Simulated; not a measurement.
We consider fcc Yb, described by PBE-D4 (plane waves, PAW).

Run with plane-wave cutoff 520 eV, 18×18×18 k mesh, Fermi–Dirac smearing 0.05 eV, no spin polarisation, scalar-relativistic PAW data made under PBE.

Properties against volume:

```json
[
 {"V (Å³/atom)": "32.052", "P (GPa)": "1.34", "smallest gap on the k mesh (eV)": "0.000"},
 {"V (Å³/atom)": "32.734", "P (GPa)": "0.85", "smallest gap on the k mesh (eV)": "0.000"},
 {"V (Å³/atom)": "33.416", "P (GPa)": "0.39", "smallest gap on the k mesh (eV)": "0.000"},
 {"V (Å³/atom)": "34.098", "P (GPa)": "-0.02", "smallest gap on the k mesh (eV)": "0.024"},
 {"V (Å³/atom)": "34.780", "P (GPa)": "-0.41", "smallest gap on the k mesh (eV)": "0.036"},
 {"V (Å³/atom)": "35.462", "P (GPa)": "-0.76", "smallest gap on the k mesh (eV)": "0.030"},
 {"V (Å³/atom)": "36.144", "P (GPa)": "-1.09", "smallest gap on the k mesh (eV)": "0.023"}
]
```

The gaps of 0.02 to 0.04 eV don't show that fcc Yb is an insulator: bands can still cross or overlap between the mesh points, and the smearing of 0.05 eV is wider than these gaps. Spin–orbit coupling, which is not included, can also change them.

The program is a quantum-chemistry and plane-wave code.
